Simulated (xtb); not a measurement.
xtb 6.7.1, GFN2-xTB: W(NtBu)(S)(SH)2 (CC(C)(C)[N]=[W](=[S])([SH])[SH]), 20 atoms. The geometry is a generated start, not checked to be a minimum at this level.

```yaml
method: GFN2-xTB
"--acc": 1 (default)
"--etemp (K)": 300 (default)
detailed input (--input): "none: ANC optimiser, Lindh (1995) Hessian, microcycle=20, maxdispl=1.0, hlow=0.01 (default)"
basis_functions: 71
valence_electrons: 56
```

```xyz
20

W     -0.8956     1.7383     1.0427
N     -0.2966     0.5508    -0.1283
C      0.2828    -0.6839    -0.4603
C      1.8051    -0.5330    -0.2594
C     -0.2773    -1.7230     0.5313
C     -0.0383    -1.0928    -1.9055
H      2.2949    -1.4993    -0.3301
H      2.2176     0.1302    -1.0169
H      1.9873    -0.1014     0.7275
H      0.1621    -2.6998     0.3504
H     -0.0509    -1.4028     1.5500
H     -1.3593    -1.7863     0.4189
H      0.4330    -2.0439    -2.1380
H     -1.1148    -1.1887    -2.0283
H      0.3234    -0.3369    -2.5986
S     -0.9085     0.9982     3.0954
S     -3.1484     2.2376     0.4772
H     -3.3997     2.6295     1.7367
S      0.6245     3.5671     1.0015
H      1.3586     3.2401    -0.0664
```

Charge 0 and multiplicity 1 are set for this test and not shown to be the ground state.

The structure is relaxed from this start with --opt LEVEL for the levels crude, sloppy, loose, lax, normal, tight, vtight, extreme, once each. Up to the end of the extreme run atoms move by at most 1.0 Å along an axis.

Task: Choose the cheapest level whose final energy lies within 20 meV of that of extreme.

Result: normal: 29 cycles against 68, ending 1.1 meV above.

```csv
level,cycles,energy above the extreme run (meV),gradient norm (eV/Å)
crude,1,29,0.12
sloppy,1,29,0.12
loose,1,29,0.12
lax,1,29,0.12
normal,29,1.1,0.042
tight,34,0.71,0.041
vtight,68,under 0.01,0.0018
extreme,68,—,0.0018
```
